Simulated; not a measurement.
A structure of PtSe2 on SnS2 (SnS2 octahedral (1T); PtSe2 octahedral (1T); facing Se atop S, which symmetry holds and which is mostly a maximum against sliding; layers strained to one cell) off equilibrium:

```xyz
6
Lattice="3.6643 0.0000 0.0000 -1.8321 3.1734 0.0000 0.0000 0.0000 26.6800" Properties=species:S:1:pos:R:3 pbc="T T T"
S      1.8321     1.0578     9.0000
Sn     0.0000     0.0000    10.4800
S      0.0000     2.1156    11.9600
Se     0.0000     2.1156    15.0600
Pt     1.8321     1.0578    16.3700
Se     0.0000     0.0000    17.6800
```

These are PBE+D3(BJ) (plane waves to 420 eV, PAW) values and carry that method's errors. Spin–orbit coupling is left out. Its k-point mesh 9×9×1, Fermi–Dirac width 0.01 eV. A dipole correction is on.

Task: What forces act on the atoms (eV/Å, in the order given)?

Result: 
| atom | Fx | Fy | Fz |
|---|---|---|---|
| S1 | 0.000 | 0.000 | -0.060 |
| Sn2 | 0.000 | 0.000 | -0.153 |
| S3 | 0.000 | 0.000 | -0.220 |
| Se4 | 0.000 | 0.000 | -0.053 |
| Pt5 | 0.000 | 0.000 | 0.006 |
| Se6 | 0.000 | 0.000 | 0.480 |
